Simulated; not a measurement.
Start of a relaxation of rock salt GaN, (001) cell, strained to VN (GaN held in this type, which need not be the stable form; held in plane at the lattice of VN):

```xyz
4
Lattice="2.9095 0.0000 0.0000 0.0000 2.9095 0.0000 0.0000 0.0000 4.3581" Properties=species:S:1:pos:R:3 pbc="T T T"
Ga     0.0000     0.0000     0.0000
N      1.4547     1.4547     0.0000
Ga     1.4547     1.4547     2.1791
N      0.0000     0.0000     2.1791
```

Computed with PBE (plane waves to 420 eV, PAW). No spin–orbit coupling. Its k-point mesh 11×11×7, Fermi–Dirac width 0.01 eV.

Held fixed: cell quantities a, b, angles; free forces relaxed under 0.01 eV/Å.

**Question.** What does it relax into, and how much energy is released?

**Answer.** The energy falls by 0.011 eV, and the end has space group I4/mmm, which the start had and the run cannot lower.

```xyz
4
Lattice="2.9095 0.0000 0.0000 0.0000 2.9095 0.0000 0.0000 0.0000 4.4404" Properties=species:S:1:pos:R:3 pbc="T T T"
Ga     0.0000     0.0000     0.0000
N      1.4547     1.4547     0.0000
Ga     1.4547     1.4547     2.2202
N      0.0000     0.0000     2.2202
```
